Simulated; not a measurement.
# Generalised stacking-fault line: NaF (rock salt), {111} plane, cut in the gap of 1.36 Å between F and Na layers, slip along 1/2<110>

Method: PBE (plane waves to 420 eV, PAW).

One fault in a tilted periodic cell of 12 layers (16.285 Å high, held); atoms relax along the normal alone, which with the held height raises the peaks somewhat. Slip vector 3.324 Å long. k-points: Γ-centred 9×9×2 mesh; occupations: Fermi-Dirac, 0.050 eV; spin polarisation not allowed. No spin-orbit coupling.

```tsv
fraction of slip	γ (mJ/m²)
0.000	0
0.083	71
0.167	241
0.250	431
0.333	589
0.417	690
0.500	724
0.583	690
0.667	589
0.750	431
0.833	241
0.917	71
```

- highest fault energy on the line = 724 mJ/m² at 0.50 of the slip
- inner minima (faults that can rest on this line) = none on the points computed
- steepest rise (ideal shear stress of rigid slip, from neighbouring points) = 6.9 GPa
- pressure of the held cell at the peak = 1.52 GPa
